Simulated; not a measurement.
# InP under load (space group I-4m2): band-edge transport data

```yaml
crystal:
  lattice:
    - [0.00000, 3.09383, 2.55294]
    - [3.09383, 0.00000, 2.55294]
    - [3.09383, 3.09383, 0.00000]
  atoms:
    - { symbol: In, position: [0.00000, 0.00000, 0.00000] }
    - { symbol: P, position: [0.25000, 0.25000, 0.25000] }
```

The numbers are results of PBE with spin-orbit coupling, rigid bands (plane waves, PAW), not measurements. Condition of this run: uniaxial stress along [001] of 5 GPa (compression positive) (the target of the relaxation). How the cell was made: cell and atoms relaxed with PBEsol, then loaded as said.

| Item | Value |
|---|---|
| band gap | 0.31 eV |
| hole conductivity mass (300 K, dilute) | 0.49 (x), 0.49 (y), 0.067 (z) mₑ |
| effective density of states N_v (300 K) | 2.7e18 cm⁻³ |
| density-of-states mass, holes | 0.23 mₑ |
| Seebeck coefficient, p-type 1e19 cm⁻³, 300 K | 151 μV/K |

Rigid bands; masses and Seebeck coefficients take one relaxation time τ for all states and one kind of carrier; polarons and phonon drag are left out. Geometry: cell and atoms relaxed with PBEsol.
